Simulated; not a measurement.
Base system: AlAs in the zinc blende structure (space group F-43m, No. 216; a = 5.6780 Å).

Calculations: DFT with r2SCAN, PAW potentials and a 500 eV plane-wave cutoff, no SOC.

Base values:

The volume per atom is 22.88 Å³ and the valley order is X along ⟨100⟩ 1.82 eV; L along ⟨111⟩ 2.62 eV; Γ 2.63 eV. The smallest direct gap comes out as 2.63 eV.

Perturbation: hydrostatic tension (pressure −1 GPa).

Estimate the effect on the volume per atom, valley order and smallest direct gap.

The volume per atom goes up by 0.31 Å³ to 23.19 Å³; the valley order (the lowest conduction-band minima on the path, energy above the VBM, named in the base's zone) changes from X along ⟨100⟩ 1.82 eV; L along ⟨111⟩ 2.62 eV; Γ 2.63 eV to X along ⟨100⟩ 1.83 eV; Γ 2.52 eV; L along ⟨111⟩ 2.57 eV; the smallest direct gap shrinks by 0.11 eV (2.63 eV → 2.52 eV).

Load acts through the strain it causes; cell and atoms are relaxed under it. No phonon test of stability was made.
